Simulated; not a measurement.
Take BaZrO$_{3}$ in the cubic perovskite structure (space group Pm-3m, No. 221; a = 4.2272 Å) as the base. Axes: x, y, z lie along the cube axes.

(Cell as relaxed with PBE.)

Levels (PAW): PBE (420 eV, no SOC); r2SCAN (500 eV, no spin-orbit coupling).

Each level relaxes its own structure.

```csv
base,PBE,r2SCAN
volume per atom,15.11 Å³,14.87 Å³
lattice parameter a,4.227 Å,4.205 Å
band gap,3.18 eV,3.73 eV
```

Modification: uniaxial strain ε_zz = −2.08 %, all other strain components held at zero; the atoms relax in the strained cell.

```json
[
 {"quantity": "band gap", "PBE": "3.16 eV", "r2SCAN": "___"},
 {"quantity": "shift of the gap caused by the change", "PBE": "-0.02 eV", "r2SCAN": "___"},
 {"quantity": "stress (xx, yy, zz, yz, xz, xy; compression positive)", "PBE": "(1.73, 1.73, 6.77, 0.00, 0.00, 0.00) GPa", "r2SCAN": "___"}
]
```

### Question
Given the PBE results, estimate those of r2SCAN.

### Answer

- band gap, r2SCAN: 3.71 eV
- shift of the gap caused by the change, r2SCAN: -0.02 eV
- stress (xx, yy, zz, yz, xz, xy; compression positive), r2SCAN: (1.88, 1.88, 7.41, 0.00, 0.00, 0.00) GPa

PBE's band gap lies 0.55 eV below r2SCAN's; the two agree on the shift of the gap caused by the change. Neither level is exact; r2SCAN is the comparison here, not a measurement.

Stability against distortions was not tested.
